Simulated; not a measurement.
## SiS2: pressure series

The parent structure is SiS₂ (space group Ibam, No. 72; made of chains).

```cif
data_S4Si2
_chemical_formula_sum 'S4 Si2'
_space_group_name_H-M_alt 'P 1'
_space_group_IT_number 1
_cell_length_a 6.36825
_cell_length_b 6.36825
_cell_length_c 6.36825
_cell_angle_alpha 125.804
_cell_angle_beta 78.126
_cell_angle_gamma 128.370
loop_
_space_group_symop_operation_xyz
  'x, y, z'
loop_
_atom_site_label
_atom_site_type_symbol
_atom_site_fract_x
_atom_site_fract_y
_atom_site_fract_z
_atom_site_occupancy
S1 S 0.88518 0.80026 0.68544 1
S2 S 0.38518 0.69974 0.08492 1
S3 S 0.61482 0.30026 0.91508 1
S4 S 0.11482 0.19974 0.31456 1
Si1 Si 0.75000 0.75000 0.00000 1
Si2 Si 0.25000 0.25000 0.00000 1
```

Cell and atoms are relaxed at each pressure.

Method: r2SCAN/PAW, no spin-orbit coupling, earlier PAW set.

Question: Only one of these has no band gap. Which?
A) pressure 30 GPa
B) pressure 60 GPa
C) pressure 45 GPa
D) pressure 9 GPa
E) pressure 18 GPa

Answer: B, pressure 60 GPa. Computed: pressure 30 GPa: 1.26 eV; pressure 18 GPa: 2.02 eV; pressure 45 GPa: 0.38 eV; pressure 60 GPa: zero; pressure 9 GPa: 2.54 eV

A case with no gap was solved on a k-mesh chosen for an insulator, which is coarse for it. Load acts through the strain it causes; cell and atoms are relaxed under it. Whether these cells are dynamically stable was not tested. Competing high-pressure phases were not computed. All final runs are without spin polarisation. No dispersion term is included, though the crystal is made of layers, chains or molecules, so its spacings can come out too wide. A zero or small gap of SiS2 under pressure 60 GPa can be the functional's error rather than a property of the material.
